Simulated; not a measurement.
O vacancy in wurtzite ZnO: one set of geometries, relaxed with PBE, evaluated (PAW, plane waves to 420 eV, 500 eV under r2SCAN) with PBE, r2SCAN.

Set-up: 96-site cell; 2×2×2 shifted k-points; start: the O site; charged states image-corrected; not converged in cell size; PBE's gap is too narrow, so levels and Fermi-level ranges are squeezed; PBE's ε(+2/+1) lies above the conduction-band edge, so it is no level in the gap, and above ε(+1/0), so charge +1 is never the most stable one; flagged in the runs: a host whose relaxation on this sampling wasn't shown to rest, a strain field that reaches the edge of the cell.

```tsv
quantity	PBE	r2SCAN
host gap (eV)	0.74	[?]
ε(+2/+1) above the VBM (eV)	0.98	[?]
ε(+1/0) above the VBM (eV)	0.46	[?]
largest moment on one atom at charge +1 (μB)	0.02	[?]
neutral formation energy against O2 molecule in a box (eV)	3.67	[?]
```

Q: Given the lower rungs, what does r2SCAN give?

A: 
- host gap (eV), r2SCAN: 1.17
- ε(+2/+1) above the VBM (eV), r2SCAN: 1.33
- ε(+1/0) above the VBM (eV), r2SCAN: 0.92
- largest moment on one atom at charge +1 (μB), r2SCAN: 0.02
- neutral formation energy against O2 molecule in a box (eV), r2SCAN: 4.43

The program is a quantum-chemistry and plane-wave code.
